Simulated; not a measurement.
```
CELL_PARAMETERS angstrom
      4.69247     0.00000     0.00000
     -2.34624     4.06380     0.00000
      0.00000     0.00000    32.90205
ATOMIC_POSITIONS crystal
  In 0.00000 0.00000 0.99804
  As 0.00000 0.00000 0.07944
  In 0.33333 0.66667 0.10240
  As 0.33333 0.66667 0.18404
  In 0.66667 0.33333 0.20681
  As 0.66667 0.33333 0.28855
  In 0.00000 0.00000 0.31117
  As 0.00000 0.00000 0.39311
  In 0.33333 0.66667 0.41559
  Sb 0.33333 0.66667 0.50329
  In 0.66667 0.33333 0.53218
  Sb 0.66667 0.33333 0.61951
  In 0.00000 0.00000 0.64859
  Sb 0.00000 0.00000 0.73585
  In 0.33333 0.66667 0.76508
  Sb 0.33333 0.66667 0.85223
  In 0.66667 0.33333 0.88161
  Sb 0.66667 0.33333 0.96858
```

All values below come from PBE (plane waves to 420 eV, PAW). Scalar-relativistic, without spin–orbit coupling; with elements this heavy it can move edges by tenths of an eV. Its k-point mesh 9×9×1, Fermi–Dirac width 0.01 eV.

This cell holds two materials in layers. Name them, and give its gap.

A (111) superlattice of 4 double layers of InAs and 5 of InSb (both in the zinc blende type), in-plane lattice that of InSb; the cell holds In9As4Sb5.
The strain of bulk InAs held on this lattice, in plane and along the normal is +7.26 %, then -3.73 % and the PBE gap of the superlattice over the mesh and listed points off it is under 0.05 eV. The slope of the mean potential energy in InAs comes out as -0.8 MV/cm × e and the slope of the mean potential energy in InSb comes out as +0.4 MV/cm × e.
